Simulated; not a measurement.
## wurtzite AlN: the defect V_Al+Si_Al

The numbers are results of PBE, PAW (plane waves to 420 eV), not measurements. The supercell holds 96 host sites (3×2×2 repeats of a cell of 8 atoms), with a 2×2×2 shifted k-point sampling for the final energies. Sites at the start: the Al site; Al 3.13 Å away. Finite-size correction: monopole term and site-potential alignment. Dielectric constants: PBE linear response of the host. Host gap at this level: 4.03 eV. A cell of this size leaves errors of a few tenths of an eV. The semilocal functional narrows the gap, so deep levels can fall outside it. Spin–orbit coupling is left out. Each state is the lowest found from its start.

Formation energies E_f are given with the Fermi level at the valence-band maximum. Chemical conditions: N-rich (Δμ(Al) = -2.74 eV, Δμ(Si) = -2.47 eV, bounded by beta Si3N4; only phases computed here count, gases as isolated molecules at 0 K). Reference phases: Al: fcc Al, Si: silicon.

The name describes the start; the neighbours show where the atoms ended.

Charges with a result: 0, −1, −2. Others weren't obtained, and one of them could lie lower, also by skipping a charge.

```
charge         moment (μB)  largest move off a lattice site (Å)  neighbours of the last Si atom of the defect at the end (Å)  image correction with alignment (eV)  E_f, N-rich (eV)  above the lowest spin state (eV)
------  ------------------  -----------------------------------  -----------------------------------------------------------  ------------------------------------  ----------------  --------------------------------
0                      2.0                                 0.26                               N 1.70, N 1.81, N 1.81, N 1.81                                  0.02              4.98                              0.00
0       not spin-polarised                                 0.27                               N 1.70, N 1.81, N 1.81, N 1.81                                  0.00              5.34                              0.36
−1                     1.0                                 0.28                               N 1.70, N 1.81, N 1.81, N 1.81                                  0.38              6.12                              0.00
−1                     1.0                                 0.28                               N 1.70, N 1.81, N 1.81, N 1.81                                  0.38              6.12                              0.00
−2      not spin-polarised                                 0.29                               N 1.69, N 1.81, N 1.81, N 1.82                                  1.15              8.01                              0.00
−2                     0.0                                 0.29                               N 1.69, N 1.81, N 1.81, N 1.82                                  1.15              8.01                              0.00
```

Starting moments that weren't kept: charge −1 began with 3 μB and ended with 1.0; charge −2 began with 2 μB and ended with 0.0.

Transition levels above the valence-band maximum: ε(0/−1) = 1.14 eV; ε(−1/−2) = 1.89 eV. On the lower envelope of the bound states, inside the gap: (0/−1) at 1.14 eV; (−1/−2) at 1.89 eV.

Flagged in the runs: a host whose relaxation on this sampling wasn't shown to rest.

All states together cost very roughly 2.8 core-hours.
